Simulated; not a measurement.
The structure below, a hypothetical stacking of arsenic layers and not the element's known phase, was relaxed with PBE-D3(BJ), no spin-orbit coupling.

```
As
1.0
    3.67002     0.00000     0.00000
   -1.83501     3.17833     0.00000
    0.00000     0.00000     8.36034
As
4
Direct
  0.33333   0.66667   0.13243
  0.00000   0.00000   0.29333
  0.00000   0.00000   0.70667
  0.66667   0.33333   0.86757
```

**Question.** Find the space group and the Wyckoff positions.

**Answer.** Space group P-3m1 (No. 164); a = b = 3.6700 Å, c = 8.3603 Å, α = β = 90.00°, γ = 120.00°

```json
[
 {"atom": "As", "site": "2d", "symmetry": "3m.", "x": "0.3333", "y": "0.6667", "z": "0.1324"},
 {"atom": "As", "site": "2c", "symmetry": "3m.", "x": "0.0000", "y": "0.0000", "z": "0.2933"}
]
```

**Question.** Describe the coordination.

**Answer.** The crystal has 4 atoms in its conventional cell. Conventional cell: a = b = 3.6700 Å, c = 8.3603 Å, α = β = 90.00°, γ = 120.00°. As1 sees 3 As at 2.510 Å (trigonal pyramidal). As2 has 3 As at 2.510 Å (trigonal pyramidal). (Neighbours: up to the widest gap in distance over summed covalent radii, below 1.35, at either atom.)

No symmetry-breaking start was tried, so stability is untested.
